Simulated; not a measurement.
Subject: the surface energy of the Ru(0001) slab, the mean of its two faces. Reaction: 14 Ru (hcp) → cell A.

A: a slab of Ru (hcp, P6₃/mmc) cut along (0001), 14 atoms, hexagonal cell of 2.72 Å (6.4 Å²), symmetry P-3m1, 27.8 Å thick under 16 Å of vacuum, in-plane vectors held at the crystal's; planes from bottom to top: Ru × 14; all atoms within 0.5 Å of the crystal's sites, so no reconstruction; spin state with PBE: run without spin.

The program with PAW potentials; structures come from PBE relaxations, nuclei static, no net charge. The program runs with its default PAW set. Other levels take these structures. The lattices are those relaxed with PBE, so at other levels the solids can be strained, which adds to the spread. A dispersion term was computed beside PBE (D3(BJ)) and r2SCAN (D4) only and is taken off, so no level here includes one.

Measured surface energy, not of this face alone: 3.04 J/m² (estimated from liquid surface tension; average face; as tabulated in arXiv:1906.07467). It is no value for one ideal face, so it sets the scale and ranks no level.

Question: What do the levels (PBE, LDA, PBEsol, RPBE, r2SCAN) give beside the measured value?

Answer: 
```tsv
Level	computed (J/m²)	computed less measured
PBE	2.64	-0.40
LDA	3.20	0.16
PBEsol	3.04	0.00
RPBE	2.40	-0.64
r2SCAN	2.85	-0.19
```

The levels span 0.80 J/m², from RPBE (2.40) to LDA (3.20).
